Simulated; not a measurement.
Cell of (BeSe)8/(ZnS)12 zinc blende (001) superlattice on BeSe, with its geometry taken from a PBE run:

```
CELL_PARAMETERS angstrom
      3.66151     0.00000     0.00000
      0.00000     3.66151     0.00000
      0.00000     0.00000    55.16038
ATOMIC_POSITIONS crystal
  Be 0.00000 0.00000 0.99964
  Se 0.50000 0.00000 0.02324
  Be 0.50000 0.50000 0.04666
  Se 0.00000 0.50000 0.07014
  Be 0.00000 0.00000 0.09360
  Se 0.50000 0.00000 0.11708
  Be 0.50000 0.50000 0.14054
  Se 0.00000 0.50000 0.16401
  Be 0.00000 0.00000 0.18746
  Se 0.50000 0.00000 0.21093
  Be 0.50000 0.50000 0.23438
  Se 0.00000 0.50000 0.25785
  Be 0.00000 0.00000 0.28130
  Se 0.50000 0.00000 0.30478
  Be 0.50000 0.50000 0.32831
  Se 0.00000 0.50000 0.35142
  Zn 0.00000 0.00000 0.38035
  S  0.50000 0.00000 0.40635
  Zn 0.50000 0.50000 0.43238
  S  0.00000 0.50000 0.45841
  Zn 0.00000 0.00000 0.48443
  S  0.50000 0.00000 0.51046
  Zn 0.50000 0.50000 0.53647
  S  0.00000 0.50000 0.56250
  Zn 0.00000 0.00000 0.58851
  S  0.50000 0.00000 0.61453
  Zn 0.50000 0.50000 0.64054
  S  0.00000 0.50000 0.66657
  Zn 0.00000 0.00000 0.69258
  S  0.50000 0.00000 0.71860
  Zn 0.50000 0.50000 0.74462
  S  0.00000 0.50000 0.77064
  Zn 0.00000 0.00000 0.79665
  S  0.50000 0.00000 0.82268
  Zn 0.50000 0.50000 0.84869
  S  0.00000 0.50000 0.87472
  Zn 0.00000 0.00000 0.90074
  S  0.50000 0.00000 0.92677
  Zn 0.50000 0.50000 0.95277
  S  0.00000 0.50000 0.97906
```

Method: HSE06 with spin-orbit coupling (plane waves to 420 eV, PAW).  Its k-point mesh 5×5×1, Fermi–Dirac width 0.01 eV. HSE06 ran on meshes of its own (5×5×1); its edges and gaps are taken over the mesh and over extra points off it, mostly where PBE has its edges.

Q: Give the plane-averaged electrostatic potential energy of an electron along the normal (the smooth PAW potential), about its mean over the cell.

A: 
```
z (Å) | V (eV)
    0.000 | ##################### 0.31
    0.441 | ########################### 0.93
    0.883 | ######################## 0.67
    1.324 | ########################## 0.81
    1.912 | ######################## 0.68
    2.354 | ######################### 0.72
    2.795 | ######################### 0.74
    3.236 | ######################### 0.70
    3.677 | ######################### 0.76
    4.119 | ######################### 0.74
    4.560 | ######################### 0.74
    5.148 | ###################### 0.42
    5.590 | ########################### 0.92
    6.031 | ######################## 0.65
    6.472 | ########################## 0.80
    6.913 | ######################## 0.64
    7.355 | ########################### 0.92
    7.796 | ###################### 0.44
    8.384 | ######################### 0.71
    8.826 | ######################### 0.75
    9.267 | ######################### 0.75
    9.708 | ######################### 0.71
   10.150 | ######################## 0.67
   10.591 | ########################## 0.79
   11.032 | ######################## 0.67
   11.620 | ########################## 0.80
   12.062 | ######################## 0.64
   12.503 | ########################### 0.91
   12.944 | ###################### 0.42
   13.386 | ########################### 0.89
   13.827 | ######################## 0.66
   14.268 | ########################## 0.80
   14.857 | ######################### 0.69
   15.298 | ######################### 0.73
   15.739 | ######################### 0.74
   16.180 | ######################### 0.70
   16.622 | ######################### 0.76
   17.063 | ######################### 0.73
   17.504 | ######################### 0.75
   18.093 | ##################### 0.38
   18.534 | ######################### 0.77
   18.975 | ######################### 0.69
   19.416 | ############################ 0.97
   19.858 | ############################ 1.02
   20.299 | ############################## 1.20
   20.740 | ###### -1.03
   21.329 | ########### -0.62
   21.770 | ####################### 0.58
   22.211 | ######## -0.92
   22.653 | ######## -0.86
   23.094 | ######################## 0.65
   23.535 | ######### -0.79
   23.976 | # -1.49
   24.565 | ######################## 0.68
   25.006 | ######### -0.76
   25.447 | ####### -0.96
   25.889 | ###################### 0.49
   26.330 | ############# -0.40
   26.771 |  -1.62
   27.212 | ################## 0.10
   27.801 | ############ -0.52
   28.242 | ####### -1.02
   28.683 | #################### 0.22
   29.125 | ################# -0.01
   29.566 |  -1.64
   30.007 | ############## -0.28
   30.449 | ###################### 0.42
   31.037 | ###### -1.04
   31.478 | ################ -0.12
   31.919 | ##################### 0.33
   32.361 | # -1.55
   32.802 | ########## -0.66
   33.243 | ######################## 0.61
   33.685 | ######## -0.90
   34.273 | ############# -0.45
   34.714 | ####################### 0.56
   35.156 | ### -1.35
   35.597 | ###### -1.02
   36.038 | ######################## 0.68
   36.479 | ######### -0.74
   36.921 | ####### -0.97
   37.509 | ######################## 0.67
   37.950 | ###### -1.07
   38.392 | ### -1.31
   38.833 | ######################## 0.60
   39.274 | ############ -0.49
   39.715 | ###### -1.02
   40.157 | ################### 0.19
   40.745 | ########## -0.72
   41.186 | # -1.52
   41.628 | ##################### 0.38
   42.069 | ################ -0.16
   42.510 | ###### -1.04
   42.952 | ################ -0.15
   43.393 | ##################### 0.36
   43.981 |  -1.63
   44.422 | ################## 0.05
   44.864 | ################### 0.18
   45.305 | ###### -1.02
   45.746 | ############ -0.48
   46.188 | ####################### 0.59
   46.629 | ### -1.33
   47.217 | ############## -0.34
   47.659 | ###################### 0.46
   48.100 | ####### -0.97
   48.541 | ########## -0.73
   48.982 | ######################## 0.67
   49.424 | ###### -1.03
   49.865 | ### -1.34
   50.453 | ######################## 0.64
   50.895 | ######## -0.88
   51.336 | ######## -0.89
   51.777 | ######################## 0.61
   52.218 | ########## -0.68
   52.660 | # -1.54
   53.101 | ##################### 0.37
   53.689 | ######### -0.81
   54.131 | ### -1.32
   54.572 | ############### -0.21
   55.013 | ##################### 0.32
```
